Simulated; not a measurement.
Coverage and cell size: H on the 1x1 (0001) surface of hexagonal WC (cut with top plane W), one adsorbate a cell, in each cell the lowest of the starts that converged. Energies against ½ H2(g), without dispersion, zero-point or thermal terms; small cells hold the layer to their symmetry. A negative adsorption energy means that the adsorbate is more stable on the surface than in its reference.

Host crystal: hexagonal WC, a metal or without a clear band gap (PBE).

Computed with PBE (plane waves to 420 eV, PAW).

```tsv
area an adsorbate, end state	atoms	E_ads (eV)	height (Å)	Δ work function (eV)	rough cost
7 Å², bonded to 3 W	8	-0.67	1.07	(withheld)	about 60 core-seconds (a rough figure)
15 Å², bonded to 3 W	15	-0.77	1.01	-0.56	very roughly 13 core-minutes
30 Å², bonded to 3 W	29	-0.89	0.96	(withheld)	roughly 15 core-minutes
```

### Question
Complete the blanks.

### Answer

- 7 Å², bonded to 3 W, Δ work function (eV): -0.67
- 30 Å², bonded to 3 W, Δ work function (eV): -0.35
